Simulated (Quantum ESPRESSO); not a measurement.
A user runs Quantum ESPRESSO on PtTe2 (P-3m1, 3 atoms in the cell) and asks whether the run is sound. The aim is a self-consistent single point with DFT, PBE, plane waves, PSlibrary PAW (PBE) pseudopotentials.

The input file:

```fortran
&control
   calculation = 'scf',
   prefix = 'PtTe2',
   outdir = './tmp/',
   pseudo_dir = './',
   tprnfor = .true.,
   tstress = .true.,
/
&system
   ibrav = 4,
   celldm(1) = 7.654436989,
   celldm(3) = 1.29528516250,
   nat = 2,
   ntyp = 2,
   ecutwfc = 45,
   ecutrho = 450,
   occupations = 'smearing',
   smearing = 'fd',
   degauss = 0.0099958,
/
&electrons
   conv_thr = 1.0d-9,
   mixing_beta = 0.7,
/
ATOMIC_SPECIES
Te   127.6000  Te.pbe-n-kjpaw_psl.1.0.0.UPF
Pt   195.0840  Pt.pbe-n-kjpaw_psl.1.0.0.UPF
ATOMIC_POSITIONS crystal
Te    0.333333333    0.666666667    0.254000000
Te    0.666666667    0.333333333    0.746000000
Pt    0.000000000    0.000000000    0.000000000
K_POINTS automatic
6 6 4  0 0 0
```

Output (repeated stretches shortened):

```
     file Te.pbe-n-kjpaw_psl.1.0.0.UPF: wavefunction(s)  5S 5P renormalized
     file Pt.pbe-n-kjpaw_psl.1.0.0.UPF: wavefunction(s)  6S 5D renormalized
     G-vector sticks info
     --------------------
     sticks:   dense  smooth     PW     G-vecs:    dense   smooth      PW
   [... lines left out ...]
     Q(r) pseudized with 0 coefficients

     atomic species   valence    mass     pseudopotential
     Te                6.00   127.60000     Te( 1.00)
     Pt               10.00   195.08400     Pt( 1.00)

     12 Sym. Ops., with inversion, found

   Cartesian axes

     site n.     atom                  positions (alat units)
         1        Te     tau(   1) = (  -0.0000000   0.5773503   0.3290024  )
         2        Te     tau(   2) = (   0.5000000   0.2886751   0.9662827  )

     number of k points=    24  Fermi-Dirac smearing, width (Ry)=  0.0100
                       cart. coord. in units 2pi/alat
        k(    1) = (   0.0000000   0.0000000   0.0000000), wk =   0.0138889
        k(    2) = (   0.0000000   0.0000000   0.1930077), wk =   0.0277778
        k(    3) = (   0.0000000   0.0000000  -0.3860154), wk =   0.0138889
   [... 21 lines left out ...]

     Dense  grid:    81127 G-vectors     FFT dimensions: (  54,  54,  72)

     Smooth grid:    20563 G-vectors     FFT dimensions: (  36,  36,  45)

     Initial potential from superposition of free atoms

     starting charge      11.9996, renormalised to      12.0000
     Self-consistent Calculation

     iteration #  1     ecut=    45.00 Ry     beta= 0.70

     Threshold (ethr) on eigenvalues was too large:
     Diagonalizing with lowered threshold

     total energy              =    -725.15138297 Ry
     estimated scf accuracy    <       0.00522472 Ry

     iteration #  2     ecut=    45.00 Ry     beta= 0.70

     total energy              =    -725.15182951 Ry
     estimated scf accuracy    <       0.00020722 Ry

     iteration #  3     ecut=    45.00 Ry     beta= 0.70

     total energy              =    -725.15193663 Ry
     estimated scf accuracy    <       0.00001859 Ry

   [... 3 blocks of this kind left out ...]

     iteration #  7     ecut=    45.00 Ry     beta= 0.70

     total energy              =    -725.15194415 Ry
     estimated scf accuracy    <          5.3E-09 Ry

     iteration #  8     ecut=    45.00 Ry     beta= 0.70
     End of self-consistent calculation

     the Fermi energy is     4.4788 ev

!    total energy              =    -725.15194415 Ry
     estimated scf accuracy    <          1.2E-10 Ry
     smearing contrib. (-TS)   =      -0.00873767 Ry
     internal energy E=F+TS    =    -725.14320648 Ry

     convergence has been achieved in   8 iterations

     Forces acting on atoms (cartesian axes, Ry/au):

     atom    1 type  1   force =     0.00000000    0.00000000    0.00335743
     atom    2 type  1   force =     0.00000000    0.00000000   -0.00335743

     Total force =     0.004748     Total SCF correction =     0.000012

          total   stress  (Ry/bohr**3)                   (kbar)     P=      -69.42
  -0.00031542   0.00000000   0.00000000          -46.40        0.00        0.00
   0.00000000  -0.00031542   0.00000000            0.00      -46.40        0.00
   0.00000000   0.00000000  -0.00078490            0.00        0.00     -115.46

   JOB DONE.
```

**Question.** Is anything amiss in this input, and did it matter?

**Answer.** The run is not sound. The fault is an atom count that does not match the list of atoms. The program trusts the stated count: too many runs off the end of the list, too few drops the atoms past the count with only a warning. Here Pt was left out, so the run describes the two Te atoms alone in the PtTe2 cell. To fix it, make the count match the list. The run converged in 8 iterations without an error; against the sound input the pressure goes from 4.42 to -6.94 GPa and the largest force goes from 0.509 to 0.086 eV/Å. The full log also holds: “Warning: card PT    0.000000000    0.000000000    0.000000000 ignored”.

An input that runs soundly differs in these lines (not the only fix; some lines may just follow from the change or write a value another way):
```diff
-   nat = 2,
+   nat = 3,
```

With that input, the run converged in 10 iterations: free energy E − TS -20035.7182 eV; Fermi level (on the code's own zero) 9.83 eV; pressure 4.42 GPa; largest force (vector length) 0.509 eV/Å (DFT, PBE, plane waves, PSlibrary PAW (PBE) pseudopotentials).

On the sound input: the starting cell has typed, rounded lattice constants, without a prior relaxation at this level. Its lattice was rescaled by a random factor within 2.5 % of one. Spin polarisation is off. With a pressure of about 4 GPa the cell is away from its equilibrium volume at this level.
